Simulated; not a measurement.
# (V,W)N: VWN2

A 16-atom cell of (V,W)N started in the rock salt structure, site fractions V 0.500, W 0.500, short-range order 0.00 in the first shell of the mixed sites (0 is random, a negative value favours unlike neighbours), space group R-3m at the end, an ordered arrangement that its symmetry holds.

The mixing enthalpy is taken against the end members in the rock salt type (which need not be the stable form of WN), relaxed in the same cell and mesh, with VN and WN held in the symmetric form, which may not be a minimum.

Computed with PBE (plane waves to 420 eV, PAW). Scalar-relativistic, without spin–orbit coupling; the runs are not spin-polarised; with elements this heavy it can move edges by tenths of an eV. Its k-point mesh 5×5×5, Fermi–Dirac width 0.05 eV.

| Item | Value |
|---|---|
| volume per atom | 9.52 Å³ |
| N–W bonds | 2.182 Å on average, from 2.182 to 2.182 (24) |
| N–V bonds | 2.076 Å on average, from 2.076 to 2.076 (24) |
| mixing enthalpy per site of the mixed sublattice | -122 meV |
| departure of the mean lattice parameter from Vegard's line | under 0.15 %, inside the noise of the relaxations |

```xyz
16
Lattice="0.0000 4.0569 4.0569 4.0569 0.0000 4.0569 4.4370 4.4370 -0.3800" Properties=species:S:1:pos:R:3 pbc="T T T"
W      0.0000     0.0000     0.0000
V      2.2185     2.2185    -0.1900
W      2.0285     0.0000     2.0285
V      4.2469     2.2185     1.8384
W      0.0000     2.0285     2.0285
V      2.2185     4.2469     1.8384
W      2.0285     2.0285     4.0569
V      4.2469     4.2469     3.8669
N      2.1721     2.1721     1.8849
N      4.2934     4.2934     1.7920
N      4.2005     2.1721     3.9133
N      6.3218     4.2934     3.8205
N      2.1721     4.2005     3.9133
N      4.2934     6.3218     3.8205
N      4.2005     4.2005     5.9418
N      6.3218     6.3218     5.8489
```
